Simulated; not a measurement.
Start of a relaxation of (CdS)6/(ScAs)6 rock salt (001) superlattice on CdS (CdS and ScAs held in this type, which need not be the stable form):

```
CELL_PARAMETERS angstrom
      3.88570     0.00000     0.00000
      0.00000     3.88570     0.00000
      0.00000     0.00000    32.86678
ATOMIC_POSITIONS crystal
  Cd 0.00000 0.00000 0.00000
  S  0.50000 0.50000 0.00000
  Cd 0.50000 0.50000 0.08359
  S  0.00000 0.00000 0.08359
  Cd 0.00000 0.00000 0.16718
  S  0.50000 0.50000 0.16718
  Cd 0.50000 0.50000 0.25077
  S  0.00000 0.00000 0.25077
  Cd 0.00000 0.00000 0.33436
  S  0.50000 0.50000 0.33436
  Cd 0.50000 0.50000 0.41796
  S  0.00000 0.00000 0.41796
  Sc 0.00000 0.00000 0.50129
  As 0.50000 0.50000 0.50129
  Sc 0.50000 0.50000 0.58436
  As 0.00000 0.00000 0.58436
  Sc 0.00000 0.00000 0.66744
  As 0.50000 0.50000 0.66744
  Sc 0.50000 0.50000 0.75052
  As 0.00000 0.00000 0.75052
  Sc 0.00000 0.00000 0.83359
  As 0.50000 0.50000 0.83359
  Sc 0.50000 0.50000 0.91667
  As 0.00000 0.00000 0.91667
```

These are PBE (plane waves to 420 eV, PAW) values and carry that method's errors. Spin–orbit coupling is left out. Its k-point mesh 10×10×1, Fermi–Dirac width 0.05 eV.

Held fixed: cell quantities a, b, angles; free forces relaxed under 0.02 eV/Å.

Problem. What does it relax into, and how much energy is released?

Solution. The energy falls by 0.029 eV, and the end has space group P4/nmm, which the start had and the run cannot lower.

```
CELL_PARAMETERS angstrom
      3.88570     0.00000     0.00000
      0.00000     3.88570     0.00000
      0.00000     0.00000    33.03244
ATOMIC_POSITIONS crystal
  Cd 0.00000 0.00000 0.00084
  S  0.50000 0.50000 0.99964
  Cd 0.50000 0.50000 0.08447
  S  0.00000 0.00000 0.08328
  Cd 0.00000 0.00000 0.16737
  S  0.50000 0.50000 0.16711
  Cd 0.50000 0.50000 0.25059
  S  0.00000 0.00000 0.25085
  Cd 0.00000 0.00000 0.33348
  S  0.50000 0.50000 0.33467
  Cd 0.50000 0.50000 0.41712
  S  0.00000 0.00000 0.41832
  Sc 0.00000 0.00000 0.49989
  As 0.50000 0.50000 0.50185
  Sc 0.50000 0.50000 0.58479
  As 0.00000 0.00000 0.58407
  Sc 0.00000 0.00000 0.66724
  As 0.50000 0.50000 0.66765
  Sc 0.50000 0.50000 0.75072
  As 0.00000 0.00000 0.75031
  Sc 0.00000 0.00000 0.83317
  As 0.50000 0.50000 0.83389
  Sc 0.50000 0.50000 0.91807
  As 0.00000 0.00000 0.91610
```
